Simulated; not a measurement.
Consider SnO (space group P4/nmm, No. 129; layered, stacked along the Cartesian z axis; relaxed with 0.1 eV smearing).

```
SnO
1.0
    3.76851     0.00000     0.00000
    0.00000     3.76851     0.00000
    0.00000     0.00000     4.55708
Sn O
2 2
Cartesian
  1.88425   0.00000   3.40037
  0.00000   1.88425   1.15671
  1.88425   1.88425   0.00000
  0.00000   0.00000   0.00000
```

Calculations: PBEsol-D3(BJ), no SOC.

Strains are applied to the cell and any free atomic positions relax.

One change was made to it. Results:

```tsv
quantity	base	after
largest internal atomic displacement	–	0.025 Å
energy relative to the base (free energy F)	0 meV/atom	+4.0 meV/atom
pressure (mean of the normal stresses, compression positive)	0.0 GPa	2.3 GPa
```

Task: What was done to the base?
A) isotropic strain −1.20 %
B) isotropic strain −1.80 %
C) isotropic strain −3.00 %
D) isotropic strain −0.60 %

Result: A, isotropic strain −1.20 %. For comparison, the energy relative to the base in the other runs: isotropic strain −0.60 % gives +1.0 meV/atom; isotropic strain −1.80 % gives +9.1 meV/atom; isotropic strain −3.00 % gives +27 meV/atom.

Stability against distortions was not tested. The final runs are not spin-polarised.
